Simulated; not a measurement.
# Surface energy of the Ta2GaC(0001) slab, the mean of its two faces: levels of theory

This concerns the surface energy of the Ta2GaC(0001) slab, the mean of its two faces. Reaction: 2 Ta2GaC (P6₃/mmc) → cell A.

A: a slab of Ta2GaC (P6₃/mmc) cut along (0001), 8 atoms, hexagonal cell of 3.13 Å (8.5 Å²), symmetry P3m1 within 0.02 Å, 11.5 Å thick under 16 Å of vacuum, in-plane vectors held at the crystal's; planes from bottom to top: (Ga | Ta | C | Ta) × 2, its two faces unlike (dipole correction applied); all atoms within 0.5 Å of the crystal's sites, in a cell too small to show a reconstruction; the host is a cell whose start was taken from, or built on, an entry of a structure database, and that this text hasn't matched to a measured one; spin state with PBE: run without spin.

Setting: static, neutral cells (PAW) whose structures rest at the PBE level. The program runs with its PAW set soft_1. Other levels take these structures. The lattices are those relaxed with PBE, so at other levels the solids can be strained, which adds to the spread. A dispersion term (D3(BJ), or D4 for r2SCAN) was computed beside these levels and is taken off wherever the name lacks it. Space groups of crystals are read within 0.01 Å. The runs are scalar-relativistic, without spin-orbit coupling.

| Level | value (J/m²) |
|---|---|
| PBE | 2.23 |
| PBE+D3(BJ) | (withheld) |
| LDA | 2.60 |
| PBEsol | 2.48 |
| RPBE | (withheld) |

Problem. Some entries are withheld; supply them.

Solution. 
- PBE+D3(BJ), value (J/m²): 2.84
- RPBE, value (J/m²): 2.06

The levels shown span 0.78 J/m², from RPBE (2.06) to PBE+D3(BJ) (2.84).
